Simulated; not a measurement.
**ZnSnP2, pressure series**

The parent structure is ZnSnP2 in the chalcopyrite structure (space group I-42d, No. 122; a = 5.702 Å, c = 11.436 Å).

Cell and atoms are relaxed at each pressure.

Computed with Kohn–Sham DFT with the PBE functional, run with PAW and 420 eV plane waves, spin-orbit coupling left out.

Computed cases, in order: 0 GPa (base); pressure 0.9 GPa; pressure 2.1 GPa; pressure 4.5 GPa; pressure 9 GPa; pressure 15 GPa.

Q: Between which two neighbouring cases does the gap turn between direct and indirect?

A: Between pressure 4.5 GPa (0.97 eV, direct at Γ) and pressure 9 GPa (1.16 eV, indirect, Γ → M–S (33 % along)). The whole series: 0 GPa (base): 0.68 eV, direct at Γ; pressure 0.9 GPa: 0.75 eV, direct at Γ; pressure 2.1 GPa: 0.83 eV, direct at Γ; pressure 4.5 GPa: 0.97 eV, direct at Γ; pressure 9 GPa: 1.16 eV, indirect, Γ → M–S (33 % along); pressure 15 GPa: 1.04 eV, indirect, Γ → M–S (33 % along).

Load acts through the strain it causes; cell and atoms are relaxed under it. Whether these cells are dynamically stable was not tested. No other phases were tried under pressure.
